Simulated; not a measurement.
For P (Imma, No. 74, 2 atoms in the cell; start mp-7245; another form than the element's usual one), LDA (PAW) gives:

* **bulk modulus**: 36.5 GPa
* **cohesive energy**: 4.45 eV/atom

### Question
What does PBEsol (plane waves, PAW) give for the same quantities?

### Answer

- bulk modulus: 35.9 GPa (falls by 1.6 %)
- cohesive energy: 3.93 eV/atom (falls by 0.52 eV/atom)

Changes are worked out from the printed values.

Unless a cell is named, each level is at its own relaxed cell (LDA 14.72, PBEsol 14.90 Å³/atom).

Caveats: the bulk modulus is −V dP/dV from two relaxed cells at ±2 % in volume (LDA, PBEsol); the relaxation could not lower the start's symmetry, so the cell can be a saddle point above a distorted one (LDA, PBEsol). The program's density-functional and Hartree–Fock values are scalar-relativistic unless marked +SOC, with PAW data made under PBE.

A start named mp-… is a Materials Project structure, which need not be a measured phase.
